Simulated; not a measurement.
The reference is InSb in the zinc blende structure (space group F-43m, No. 216; a = 6.635 Å).

Method: PBE, spin-orbit coupling left out.

Base values:

The volume per atom comes out as 36.51 Å³. At this level the base has no band gap: the s-like level at Γ lies below the top of the p-like valence bands, unlike in real InSb, which is a semiconductor.

One thing is altered: cell and atoms relaxed at a pressure of 30 GPa.

Task: Predict the new valley order.

Result: The valley order (the lowest conduction-band minima on the path, energy above the VBM, named in the base's zone) is a point along ⟨100⟩, about 0.8 of the way from Γ to X, 0.68 eV; L along ⟨111⟩ 1.08 eV; Γ 1.48 eV.

Task: Estimate the effect on the volume per atom.

Result: The volume per atom drops by 10.82 Å³ to 25.69 Å³.

Task: Estimate the hole masses in the compressed cell (the gapless base gives none to compare with).

Result: The hole mass (degenerate bands, along [100]) is 0.075, 0.20, 0.20 mₑ (at Γ).

Spin-orbit coupling, missing from the scalar runs, can matter with Sb. The levels and masses belong to the bands next to the band gap. Load acts through the strain it causes; cell and atoms are relaxed under it. Effective masses come from finite differences of ±0.01 Å⁻¹. Stability against distortions was not tested. Real InSb turns to denser, metallic phases far below 30 GPa; those were not computed, so the compressed zinc blende cell is hypothetical. All final runs are without spin polarisation.
